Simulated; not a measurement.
Cell of BP-ML on MoS2 (MoS2 trigonal-prismatic (1H); BP-ML is planar boron phosphide; with S of the lower layer towards B/P of the upper; facing atoms over hollows or bridges; BP-ML a predicted or substrate-bound sheet, here free; layers strained to one cell), atoms relaxed in a fixed cell:

```
CELL_PARAMETERS angstrom
      3.15398     0.00000     0.00000
     -1.57699     2.73143     0.00000
      0.00000     0.00000    24.47000
ATOMIC_POSITIONS crystal
  S  0.66667 0.33333 0.35409
  Mo 0.33333 0.66667 0.41837
  S  0.66667 0.33333 0.48267
  B  0.00000 0.00000 0.65201
  P  0.33333 0.66667 0.65191
```

Method: PBE (plane waves to 420 eV, PAW). No dispersion term was used in the relaxation, so the van der Waals attraction between the layers is missing and their spacing is likely too wide. Spin–orbit coupling is left out; the runs are not spin-polarised. Its k-point mesh 12×12×1, Fermi–Dirac width 0.01 eV. A dipole correction is on.

### Question
Give the plane-averaged electrostatic potential energy of an electron along the normal (the smooth PAW potential), about its mean over the cell, from 5 Å under the lowest atom to 5 Å over the highest.

### Answer
```csv
z (Å),V (eV)
3.671,4.24
3.806,4.24
3.942,4.24
4.078,4.24
4.214,4.24
4.350,4.24
4.486,4.24
4.622,4.24
4.894,4.24
5.030,4.24
5.166,4.24
5.302,4.24
5.438,4.24
5.574,4.24
5.710,4.23
5.846,4.23
5.982,4.23
6.118,4.22
6.253,4.21
6.389,4.20
6.525,4.18
6.661,4.14
6.797,4.09
7.069,3.90
7.205,3.72
7.341,3.44
7.477,3.02
7.613,2.36
7.749,1.34
7.885,-0.32
8.021,-2.65
8.157,-5.17
8.293,-7.20
8.429,-8.49
8.565,-9.19
8.700,-9.53
8.836,-9.60
8.972,-9.37
9.244,-7.98
9.380,-7.85
9.516,-9.08
9.652,-11.57
9.788,-14.55
9.924,-17.31
10.060,-19.34
10.196,-20.31
10.332,-20.07
10.468,-18.67
10.604,-16.31
10.740,-13.40
10.876,-10.50
11.011,-8.43
11.147,-7.76
11.419,-9.03
11.555,-9.50
11.691,-9.61
11.827,-9.44
11.963,-8.98
12.099,-8.08
12.235,-6.51
12.371,-4.23
12.507,-1.70
12.643,0.40
12.779,1.78
12.915,2.64
13.051,3.19
13.187,3.55
13.459,3.91
13.594,3.98
13.730,4.01
13.866,4.00
14.002,3.96
14.138,3.86
14.274,3.70
14.410,3.46
14.546,3.10
14.682,2.55
14.818,1.73
14.954,0.53
15.090,-1.22
15.226,-3.87
15.362,-7.75
15.634,-16.95
15.770,-20.29
15.905,-21.90
16.041,-21.62
16.177,-19.46
16.313,-15.70
16.449,-11.01
16.585,-6.46
16.721,-2.95
16.857,-0.62
16.993,0.93
17.129,2.00
17.265,2.72
17.401,3.21
17.537,3.53
17.809,3.88
17.945,3.98
18.081,4.04
18.217,4.08
18.352,4.11
18.488,4.13
18.624,4.14
18.760,4.15
18.896,4.15
19.032,4.16
19.168,4.16
19.304,4.16
19.440,4.16
19.576,4.16
19.712,4.16
19.984,4.16
20.120,4.16
20.256,4.16
20.392,4.16
20.528,4.16
20.664,4.16
20.800,4.16
20.935,4.16
```
